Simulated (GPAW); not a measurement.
# Input and output of a self-consistent single point for SrTiO₃ (Pm-3m, 5 atoms in the cell) (GPAW)

Method of the run: revPBE, GPAW PAW datasets revPBE (gpaw-data 1.0.1) (plane waves; GPAW 25.7.0).

Input as run:

```python
from ase import Atoms
from ase.units import GPa
from gpaw import GPAW, PW

atoms = Atoms(['Sr', 'Ti', 'O', 'O', 'O'],
              cell=[[3.993693, 0.000000, 0.000000],
                    [0.000000, 3.993693, 0.000000],
                    [0.000000, 0.000000, 3.993693]],
              positions=[[0.000000, 0.000000, 0.000000],
                         [1.996846, 1.996846, 1.996846],
                         [1.996846, 0.000000, 1.996846],
                         [0.000000, 1.996846, 1.996846],
                         [1.996846, 1.996846, 0.000000]],
              pbc=True)

calc = GPAW(mode=PW(900),
            xc='revPBE',
            kpts={'size': (4, 4, 4), 'gamma': True},
            occupations={'name': 'methfessel-paxton', 'width': 0.02, 'order': 0},
            nbands=-4,
            convergence={'density': 1e-05, 'energy': 1e-05, 'bands': -2},
            symmetry={'symmorphic': False, 'tolerance': 0.0005},
            maxiter=120)

atoms.calc = calc

energy = atoms.get_potential_energy()
print('Energy (eV):', round(energy, 6))
forces = atoms.get_forces()
print('Forces (eV/Ang):')
print(forces.round(5))
stress = atoms.get_stress()
print('Stress (GPa, Voigt):', (stress / GPa).round(4))
```

Log, with long lists cut:

```
Input parameters:
  convergence: {bands: -2,
                density: 1e-05,
                energy: 1e-05}
  kpts: {gamma: True,
         size: (4, 4, 4)}
  maxiter: 120
  mode: {ecut: 900.0000000000001,
         name: pw}
  nbands: -4
  occupations: {name: methfessel-paxton,
                order: 0,
                width: 0.02}
  symmetry: {symmorphic: False,
             tolerance: 0.0005}
  xc: revPBE

species:
  Sr:
    name: Strontium
    Z: 38.0
    valence: 10
    core: 28
    charge: 0.0
    file: Sr.revPBE.gz

    # Using partial waves for Sr as LCAO basis

  Ti:
    name: Titanium
    Z: 22.0
    valence: 12
    core: 10
    charge: 0.0
    file: Ti.revPBE.gz

    # Using partial waves for Ti as LCAO basis

  O:
    name: Oxygen
    Z: 8.0
    valence: 6
    core: 2
    charge: 0.0
    file: O.revPBE.gz

    # Using partial waves for O as LCAO basis

Reference energy: -115856.614496  # eV

Spin-paired calculation

Convergence criteria:
 Maximum [total energy] change in last 3 cyles: 1e-05 eV / valence electron
 Maximum integral of absolute [dens]ity change: 1e-05 electrons / valence electron
 Maximum integral of absolute [eigenst]ate change: 4e-08 eV^2 / valence electron
 Maximum number of scf [iter]ations: 120

Symmetries present (total): 48
Symmetries with fractional translations: 0
64 k-points: 4 x 4 x 4 Monkhorst-Pack grid + [1/8,1/8,1/8]
10 k-points in the irreducible part of the Brillouin zone
       k-points in crystal coordinates                weights
   0:     0.00000000    0.00000000    0.00000000          1/64
   1:     0.25000000    0.00000000    0.00000000          6/64
   2:     0.25000000    0.25000000    0.00000000         12/64
   [... 7 lines left out ...]

Wave functions: Plane wave expansion
  Cutoff energy: 900.000 eV
  Number of coefficients (min, max): 3880, 3948
  Pulay-stress correction: 0.000000 eV/Ang^3 (de/decut=0.000000)

Occupation numbers: Methfessel-Paxton:
  width: 0.0200  # eV
  order: 0

Eigensolver

Densities:
  Coarse grid: 28*28*28 grid
  Fine grid: 56*56*56 grid
  Total Charge: 0.000000

Density mixing:
  Method: separate
  Backend: pulay
  Linear mixing parameter: 0.05
  old densities: 5
  Damping of long wavelength oscillations: 50

Hamiltonian:
  XC and Coulomb potentials evaluated on a 56*56*56 grid
  External potential:
    NoExternalPotential

XC parameters: revPBE with 2 nearest neighbor stencil

Number of atoms: 5
Number of atomic orbitals: 30
Number of bands in calculation: 24
Number of valence electrons: 40
Bands to converge: 22

Density initialized from atomic densities
  24 bands from LCAO basis set

Atomic positions and initial magnetic moments

Positions:
   0 Sr     0.000000    0.000000    0.000000    ( 0.0000,  0.0000,  0.0000)
   1 Ti     1.996846    1.996846    1.996846    ( 0.0000,  0.0000,  0.0000)
   2 O      1.996846    0.000000    1.996846    ( 0.0000,  0.0000,  0.0000)
   3 O      0.000000    1.996846    1.996846    ( 0.0000,  0.0000,  0.0000)
   4 O      1.996846    1.996846    0.000000    ( 0.0000,  0.0000,  0.0000)

Unit cell:
           periodic     x           y           z      points  spacing
  1. axis:    yes    3.993693    0.000000    0.000000    28     0.1426
  2. axis:    yes    0.000000    3.993693    0.000000    28     0.1426
  3. axis:    yes    0.000000    0.000000    3.993693    28     0.1426

  Lengths:   3.993693   3.993693   3.993693
  Angles:   90.000000  90.000000  90.000000

Effective grid spacing dv^(1/3) = 0.1426

     iter     time        total  log10-change:
                         energy   eigst   dens
iter:   1 --:--:--   -43.325194   +0.42
iter:   2 --:--:--   -41.516594   -0.59  -0.95
iter:   3 --:--:--   -37.688810   +0.17  -1.02
iter:   4 --:--:--   -37.832784   -0.69  -1.38
iter:   5 --:--:--   -38.088397   -1.58  -1.42
iter:   6 --:--:--   -37.950314   -0.66  -1.59
   [... 3 lines left out ...]
iter:  10 --:--:--   -37.905916   -3.10  -2.34
iter:  11 --:--:--   -37.917406   -2.76  -2.37
iter:  12 --:--:--   -37.893602   -2.21  -2.30
iter:  13 --:--:--   -37.894387   -2.73  -2.99
iter:  14 --:--:--   -37.894438   -3.46  -3.38
iter:  15 --:--:--   -37.894290c  -4.30  -3.44
iter:  16 --:--:--   -37.894252c  -4.62  -3.36
iter:  17 --:--:--   -37.894252c  -5.56  -3.67
iter:  18 --:--:--   -37.894243c  -5.43  -3.67
iter:  19 --:--:--   -37.894228c  -5.73  -3.79
iter:  20 --:--:--   -37.894224c  -5.74  -3.83
   [... 4 lines left out ...]
iter:  25 --:--:--   -37.894224c  -5.90  -4.14
iter:  26 --:--:--   -37.894224c  -6.87  -4.76
iter:  27 --:--:--   -37.894224c  -6.69  -4.74
iter:  28 --:--:--   -37.894224c  -7.15  -4.57
iter:  29 --:--:--   -37.894224c  -7.07  -4.95
iter:  30 --:--:--   -37.894223c  -7.46c -4.90
iter:  31 --:--:--   -37.894223c  -8.10c -5.48c

Converged after 31 iterations.

Dipole moment: (-0.000009, -0.000009, -0.000009) |e|*Ang

Energy contributions relative to reference atoms: (reference = -115856.614496)

Kinetic:        +34.038122
Potential:      -38.863598
External:        +0.000000
XC:             -33.719859
Entropy (-ST):   -0.000000
Local:           +0.651111
SIC:             +0.000000
--------------------------
Free energy:    -37.894223
Extrapolated:   -37.894223

Showing only first 2 kpts
 Kpt  Band  Eigenvalues  Occupancy
  0    18      5.59596    2.00000
  0    19      5.59596    2.00000
  0    20      7.74926    0.00000
  0    21      7.74926    0.00000

  1    18      5.37764    2.00000
  1    19      5.37764    2.00000
  1    20      7.81348    0.00000
  1    21      8.68269    0.00000

Fermi level: 6.37509

Gap: 1.775 eV
Transition (v -> c):
  (s=0, k=9, n=19, [0.50, 0.50, 0.50]) -> (s=0, k=0, n=20, [0.00, 0.00, 0.00])
Direct/indirect transitions are different
Direct gap: 2.153 eV
Transition at: (s=0, k=0, n=19, [0.00, 0.00, 0.00])
Energy (eV): -37.894223

Forces in eV/Ang:
  0 Sr    0.00000    0.00000    0.00000
  1 Ti    0.00000   -0.00000    0.00000
  2 O    -0.00000    0.00000   -0.00000
  3 O    -0.00000   -0.00000   -0.00000
  4 O    -0.00000   -0.00000   -0.00000

Stress tensor:
     0.016741    -0.000000     0.000000
    -0.000000     0.016741     0.000000
     0.000000     0.000000     0.016741
Stress (GPa, Voigt): [ 2.6822  2.6822  2.6822  0.      0.     -0.    ]
```

The run converged in 31 iterations. GPAW prints stress with tension positive.

The starting cell comes from a database of computed structures (which also holds hypothetical and non-ambient phases and stackings), without a prior relaxation at this level. Its lattice was rescaled by a random factor within 2.5 % of one.
